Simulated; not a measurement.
CsCl-type NiAl: properties by level of theory

Reference values: lattice constant a 2.882 Å (measured, extrapolated to 0 K, zero-point anharmonic expansion removed (Haas, Tran, Blaha 2009); as tabulated in Levämäki et al. (2014), arXiv:1402.3671); bulk modulus 156 GPa (measured, room temperature, not corrected to a static lattice; as tabulated in Yamada et al. (2019), arXiv:1910.09660); formation enthalpy -0.640 ± 0.01 eV/atom (measured, 298 K, copied from a table, unchecked, not corrected to a static lattice; as tabulated in Wang et al. (2021), doi:10.1038/s41598-021-94550-5).

```json
[
 {"level (code)": "LDA", "lattice constant a (Å)": "2.832", "bulk modulus (GPa)": "186", "cohesive energy (eV/atom)": "5.75", "formation enthalpy (eV/atom)": "-0.703"},
 {"level (code)": "PBE", "lattice constant a (Å)": "2.893", "bulk modulus (GPa)": "159", "cohesive energy (eV/atom)": "4.75", "formation enthalpy (eV/atom)": "-0.654"},
 {"level (code)": "RPBE", "lattice constant a (Å)": "2.916", "bulk modulus (GPa)": "149", "cohesive energy (eV/atom)": "4.30", "formation enthalpy (eV/atom)": "-0.637"},
 {"level (code)": "r²SCAN+rVV10", "lattice constant a (Å)": "2.857", "bulk modulus (GPa)": "180", "cohesive energy (eV/atom)": "5.00", "formation enthalpy (eV/atom)": "-0.670"}
]
```

Differences from the reference values (errors of the level alone only where the reference is corrected to a static lattice):

| level | lattice constant a (%) | bulk modulus (%) | formation enthalpy (eV/atom) |
|---|---|---|---|
| LDA | -1.73 | +19.2 | -0.063 |
| PBE | +0.38 | +1.9 | -0.014 |
| RPBE | +1.18 | -4.5 | +0.003 |
| r²SCAN+rVV10 | -0.87 | +15.4 | -0.030 |

Nearest: lattice constant a, not ranked (one source); bulk modulus, not ranked (reference at room or unstated temperature); formation enthalpy, not ranked (one source).

The program's density-functional and Hartree–Fock values are scalar-relativistic unless marked +SOC, with PAW data made under PBE.

The crystal itself was run without spin with LDA, PBE, RPBE, r²SCAN+rVV10; a magnetic state was not tried in these runs.

Differences are worked out from the printed values.

Free atoms are spin-polarised, in the lowest state found; at levels without +SOC their spin–orbit coupling is left out.

The computed numbers hold no vibrational or temperature effects.

The program is a quantum-chemistry and plane-wave code.
